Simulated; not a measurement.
Base system: ZnSe in the zinc blende structure (space group F-43m, No. 216; a = 5.7330 Å). Axes: x, y, z lie along the cube axes.

Computed with PBE/PAW, without spin-orbit coupling.

Strains are applied to the cell and any free atomic positions relax; under biaxial strain the out-of-plane vector relaxes too.

One change was made to it. Results:

```tsv
quantity	base	after
valley order (the lowest conduction-band minima on the path, energy above the VBM, named in the base's zone)	Γ 1.15 eV; L along ⟨111⟩ 2.49 eV	Γ 1.16 eV; L along [111] 2.44 eV
energy relative to the base (free energy F)	0 meV/atom	+4.5 meV/atom
```

Problem. What was done to the base?
A) biaxial strain −2.50 %, plane normal [001], relaxed out of plane
B) biaxial strain −2.00 %, plane normal [001], relaxed out of plane
C) biaxial strain +2.50 %, plane normal [001], relaxed out of plane
D) biaxial strain −3.00 %, plane normal [001], relaxed out of plane

Solution. B, biaxial strain −2.00 %, plane normal [001], relaxed out of plane. For comparison, the valley order in the other runs: biaxial strain −2.50 %, plane normal [001], relaxed out of plane gives Γ 1.16 eV; L along [111] 2.42 eV; biaxial strain −3.00 %, plane normal [001], relaxed out of plane gives Γ 1.16 eV; L along [111] 2.40 eV; biaxial strain +2.50 %, plane normal [001], relaxed out of plane gives Γ 0.95 eV; L along [1-1-1] 2.31 eV.

The levels and masses belong to the bands next to the band gap. Whether these cells are dynamically stable was not tested.
